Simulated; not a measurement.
Cell and atoms of molten gallium oxide (Ga₂₀O₃₀): The frame is taken from the liquid, at a set temperature of 2400 K (mean kinetic temperature of the stretch 2402 K), run with the CHGNet potential and a short-range wall. O atoms were pushed apart under 1.9 Å during the dynamics, to hinder bonds among them. The volume is set by the preparation, not predicted. It is a model cell: composition and starting density were chosen by hand, and all elements were melted together. The stretch lasted under a few ps.

```
Ga2O3
1.0
    8.73821     0.00000     0.00000
    0.00000     8.73821     0.00000
    0.00000     0.00000     8.73821
Ga O
20 30
Direct
  0.45312   0.62707   0.62458
  0.25375   0.52785   0.31087
  0.68126   0.29446   0.20423
  0.59332   0.64912   0.06758
  0.11093   0.51500   0.58191
  0.24308   0.56802   0.93807
  0.33119   0.18077   0.18446
  0.48503   0.99949   0.71493
  0.77871   0.80702   0.51689
  0.87362   0.13651   0.57654
  0.15074   0.97569   0.01506
  0.30738   0.87288   0.35685
  0.83140   0.50198   0.38293
  0.76342   0.07439   0.92663
  0.12292   0.84415   0.65725
  0.50192   0.94410   0.10275
  0.94835   0.02880   0.23712
  0.02670   0.28407   0.83389
  0.53055   0.33327   0.50823
  0.55717   0.36159   0.85797
  0.45230   0.31091   0.28452
  0.69745   0.81977   0.06467
  0.82740   0.27890   0.87032
  0.18049   0.46938   0.09302
  0.14634   0.98377   0.24083
  0.31612   0.89467   0.59588
  0.16836   0.45360   0.78542
  0.41110   0.75032   0.10608
  0.91002   0.32867   0.56820
  0.18689   0.78599   0.87183
  0.72149   0.67971   0.37570
  0.06359   0.51114   0.37385
  0.06852   0.08719   0.72013
  0.58717   0.46928   0.63979
  0.71068   0.52224   0.18593
  0.20357   0.18799   0.01438
  0.33493   0.49571   0.50613
  0.46755   0.52762   0.93824
  0.94694   0.95178   0.44609
  0.96615   0.66611   0.63407
  0.40336   0.98080   0.90548
  0.94984   0.96528   0.02541
  0.37084   0.70441   0.40250
  0.85736   0.18932   0.18805
  0.77423   0.04657   0.72758
  0.41335   0.03265   0.26687
  0.46904   0.23333   0.67386
  0.70590   0.32244   0.40799
  0.62404   0.80956   0.64514
  0.56534   0.19187   0.00544
```

All values below come from PBE, scalar-relativistic without spin-orbit coupling (plane waves to 420 eV, PAW). Sampling: one k-point at (1/4, 1/4, 1/4); Fermi-Dirac width 0.1 eV; no spin polarisation.

What static pressure (without the ions' kinetic part) does the frame have on this sampling and cutoff?

6.11 GPa

List the forces that the calculation returns.


```csv
atom,Fx,Fy,Fz
Ga1,1.75,2.90,-1.42
Ga2,2.18,0.47,-4.21
Ga3,-1.70,1.44,-2.41
Ga4,-0.56,-1.14,1.03
Ga5,-1.16,-1.71,1.21
Ga6,0.99,4.09,-0.15
Ga7,-4.15,5.82,-3.95
Ga8,-0.22,0.11,-0.16
Ga9,2.67,0.26,0.64
Ga10,2.67,-1.40,0.45
Ga11,2.22,-0.95,-3.50
Ga12,-2.16,4.57,-0.82
Ga13,0.73,-0.06,0.13
Ga14,1.91,0.08,2.16
Ga15,-1.67,1.17,3.32
Ga16,1.89,-2.92,-3.95
Ga17,-0.43,-3.00,0.73
Ga18,2.18,-0.98,-0.79
Ga19,-2.82,-1.18,-2.65
Ga20,0.89,-2.17,-2.30
O21,-0.25,1.85,0.85
O22,0.10,4.36,-0.36
O23,-1.17,1.06,1.48
O24,0.16,-0.23,4.58
O25,2.73,-1.22,0.52
O26,0.49,0.66,-0.88
O27,-1.42,-1.70,-1.90
O28,-1.53,0.02,1.21
O29,2.70,3.55,0.45
O30,-0.54,-0.84,-0.19
O31,0.53,0.21,0.90
O32,-2.82,0.00,0.69
O33,-0.23,0.11,-0.30
O34,2.04,3.60,3.84
O35,0.21,-3.93,-2.06
O36,-0.06,-0.59,0.47
O37,-2.13,-4.42,2.59
O38,0.15,-0.05,-1.03
O39,-2.44,0.46,1.09
O40,1.13,2.47,-0.47
O41,0.73,-0.17,0.61
O42,-2.75,0.16,-0.19
O43,1.37,-2.90,-1.01
O44,-1.72,2.54,-0.72
O45,-2.85,-2.36,-1.68
O46,4.04,-4.21,3.24
O47,-0.28,-3.93,2.11
O48,0.89,-0.82,-0.07
O49,-4.00,0.37,1.78
O50,1.72,0.57,1.10
```
(forces in eV/Å)
